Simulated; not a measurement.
## HfC (P6_3/mmc): band-structure transport figures

Data:

```
CELL_PARAMETERS angstrom
      3.30039     0.00000     0.00000
     -1.65020     2.85823     0.00000
      0.00000     0.00000     5.17065
ATOMIC_POSITIONS crystal
  Hf 0.66667 0.33333 0.75000
  Hf 0.33333 0.66667 0.25000
  C  0.00000 0.00000 0.00000
  C  0.00000 0.00000 0.50000
```

Computed with PBEsol, rigid bands (plane waves, PAW, scalar-relativistic). How the cell was made: cell and atoms relaxed with PBEsol.

- density of states at the Fermi level = 0.530 states/(eV·cell), both spins
- bare Sommerfeld coefficient = 0.31 mJ/(mol of atoms·K²)
- Drude plasma energy = 3.6 (x), 3.6 (y), 5.1 (z) eV
- root-mean-square Fermi velocity = 7.8e5 m/s
- resistivity times τ = 38 (x), 38 (y), 18.7 (z) ×10⁻²² Ω·m·s

A metal at this level (no band gap); rigid bands, thermally averaged at 300 K, both spins. Spin-orbit coupling is left out, which matters with elements this heavy. τ is one relaxation time for all states.

HfC (P6_3/mmc) is not the form stable at room temperature and pressure; it is a metastable, high-pressure, high- or low-temperature or hypothetical form.
